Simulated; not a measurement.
**4H silicon carbide: the defect B on the Si site + 1 H**

The numbers are results of PBE, PAW (plane waves to 420 eV), not measurements. Details: 256-site cell; 2×2×1 shifted k-points; start: the Si(k) site; H at the bond centre; not converged in cell size; flagged in the runs: a host whose relaxation on this sampling wasn't shown to rest.

Neighbours after relaxation, in Å: of the B atom: H 1.58, C 1.65, C 1.65, C 1.65; of the H atom: C 1.09, B 1.58.

Formation energies E_f are those of the neutral cell. Chemical conditions: C-rich (Δμ(Si) = -0.41 eV, Δμ(B) = -0.13 eV, Δμ(H) = -0.32 eV, bounded by B4C (Cm), CH4 molecule; only phases computed here count, gases as isolated molecules at 0 K); Si-rich (Δμ(Si) = 0.00 eV, Δμ(B) = -0.023 eV, Δμ(H) = -0.22 eV, bounded by B4C (Cm), CH4 molecule; only phases computed here count, gases as isolated molecules at 0 K). Reference phases: B: alpha boron, H: H2 molecule in a box, Si: silicon.

The name describes the start; the neighbours show where the atoms ended.

```csv
charge,moment (μB),largest move off a lattice site (Å),"E_f, C-rich (eV)","E_f, Si-rich (eV)"
0,not spin-polarised,0.53,1.62,1.82
```

No other site or start that was run ended lower by more than 0.1 eV.

Flagged in the runs: a host whose relaxation on this sampling wasn't shown to rest.
